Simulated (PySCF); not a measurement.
PySCF 2.14.0, B3LYP/def2-svp, df: W(NH)2(NH2)(NMe2) (C[N](C)[W](=[NH])(=[NH])[NH2]), 17 atoms. The geometry is a generated start, not checked to be a minimum at this level.

| Property | Result |
|---|---|
| task | energy |
| method | b3lyp |
| basis | def2-svp |
| two-electron scheme | density fitting |
| mol.max_memory | 3000 MB |
| mf.max_cycle | 100 |
| mf.conv_tol | 1e-09 (default) |
| mf.grids.level | 3 (default) |
| effective core potentials | those of the basis set, past Kr |
| basis functions | 166 |
| grid points | 206232 |

```xyz
17

W     -0.3283    -0.7354    -0.8595
N      0.1754    -2.3883    -0.4028
H      0.5801    -3.3270    -0.3869
N      0.3091    -0.1835    -2.4349
H      0.7667    -0.1566    -3.3483
N     -2.3524    -0.6725    -0.8992
H     -2.9165    -0.1322    -1.5623
H     -2.9607    -1.3943    -0.5006
N      0.3177     0.5265     0.5315
C      0.4561     0.1384     1.9298
C      0.9869     1.7992     0.3000
H      1.5175     0.0330     2.2113
H      0.0103     0.8994     2.5899
H     -0.0534    -0.8161     2.1069
H      0.5512     2.5919     0.9299
H      2.0582     1.7293     0.5452
H      0.8821     2.0883    -0.7500
```

Charge 0 and multiplicity 1 are set for this test and not shown to be the ground state.

With the defaults (mf.DIIS = CDIIS, mf.diis = true, mf.diis_space = 8, mf.init_guess = minao, mf.level_shift = 0, mf.damp = 0, mf.diis_start_cycle = 1) it converges in 15 Fock builds. One run each on 2 threads, 1 BLAS thread, with these changes:
- mf.diis_space = 12
- mf.diis = false, mf.damp = 0.7, mf.diis_start_cycle = 999
- mf.init_guess = atom
- mf.diis = false
- mf.level_shift = 0.1 Hartree
- mf.DIIS = EDIIS
- mf.diis_space = 3
- mf.level_shift = 0.3 Hartree
- mf.init_guess = huckel

Name the settings that don't reach the solution of the defaults.

No convergence: mf.DIIS = EDIIS; mf.diis = false (the run ends without SCF convergence in 100 cycles). The rest reach the solution of the defaults.

| setting | Fock builds | end |
|---|---|---|
| the defaults | 15 | same solution |
| mf.level_shift = 0.1 Hartree | 15 | same solution |
| mf.diis_space = 12 | 15 | same solution |
| mf.init_guess = atom | 17 | same solution |
| mf.level_shift = 0.3 Hartree | 17 | same solution |
| mf.init_guess = huckel | 18 | same solution |
| mf.diis = false, mf.damp = 0.7, mf.diis_start_cycle = 999 | 29 | same solution |
| mf.diis_space = 3 | 73 | same solution |
| mf.DIIS = EDIIS | 101 | no convergence |
| mf.diis = false | 101 | no convergence |
